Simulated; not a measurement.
# Step by step: surface energy of the W(211) slab, the mean of its two faces

We look at the surface energy of the W(211) slab, the mean of its two faces. Reaction: 10 W (bcc) → cell A.

A: a slab of W (bcc, Im-3m) cut along (211), 10 atoms, oblique cell of 5.28 × 7.12 Å (12.4 Å²), symmetry P2₁/m within 0.02 Å, 11.4 Å thick under 16 Å of vacuum, in-plane vectors held at the crystal's; planes from bottom to top: W × 10; all atoms within 0.5 Å of the crystal's sites, in a cell too small to show a reconstruction; spin state with PBE: run without spin.

Setting: static, neutral cells (PAW) whose structures rest at the PBE level. The program runs with its PAW set soft_1. Other levels take these structures. The lattices are those relaxed with PBE, so at other levels the solids can be strained, which adds to the spread. A dispersion term (D3(BJ), or D4 for r2SCAN) was computed beside these levels and is taken off wherever the name lacks it. Space groups of crystals are read within 0.01 Å. Spin-orbit coupling is left out.

Total energies of the cells in eV, at zero smearing width. They compare only within one column; the weights balance every element.

```
cell            atoms  weight            PBE     PBE+D3(BJ)
--------------  -----  ------  -------------  -------------
A: W(211) slab     10      +1  -103853.82752  -103859.29600
W (bcc)             1     −10   -10385.92130   -10386.60412
```

PBE: (-103853.82752) − 10 × (-10385.92130) = 5.3855 eV; dividing by 2 × 12.415 Å² and converting at 16.022 J/m² per eV/Å² gives 3.48 J/m².

PBE+D3(BJ): (-103859.29600) − 10 × (-10386.60412) = 6.7452 eV; dividing by 2 × 12.415 Å² and converting at 16.022 J/m² per eV/Å² gives 4.35 J/m².
